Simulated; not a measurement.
# In-plane hops of interstitial H in silicon strained by -1.5 % along x and y, z held, charge state +1

Defect migration in silicon strained by -1.5 % along x and y, z held: interstitial H, charge state +1. Computed with PBE, PAW (plane waves to 420 eV).

64-site cell at the strained lattice (strain from the relaxed PBE one, atoms relaxed), a 2×2×2 k-point mesh shifted by half a step, smearing 0.01 eV, spin-restricted, no finite-size correction. Static, classical nuclei. The charge state is imposed; whether it is stable for some Fermi level was not computed. Sites that were not tried may lie lower.

Barriers: single points on a 3×3×3 k-point mesh shifted by half a step at the bands' geometries.

| Route | Start site over the lowest site run (eV) | Hop (Å) | Forward barrier (eV) | Backward barrier (eV) | Neighbours at the start | Neighbours at the saddle | Saddle order | Forward, on the band's own sampling (eV) |
|---|---|---|---|---|---|---|---|---|
| a concerted move, in which H travels most | 0.00 | 1.74 | 0.33 | 0.33 | 2 Si at 1.58 Å | Si at 1.59, 2 Si at 1.96 Å | not checked, on a symmetry element | 0.33 |
| a concerted move, in which H travels most | 0.00 | 1.86 | 0.33 | 0.33 | 2 Si at 1.58 Å | Si at 1.58, 2 Si at 1.97 Å | not checked, on a symmetry element | 0.33 |

Both rows are nearly the same hop, between neighbouring bond centres and close to the xy plane, so their equal barriers don't show that strain leaves all directions alike. Hops with a large z component are not in the table.

Paths come from nudged elastic bands with a climbing image.  A band can be held on a symmetry element, so unchecked saddle points there may be too high.

The whole set of runs took around 4 core-hours (rough).
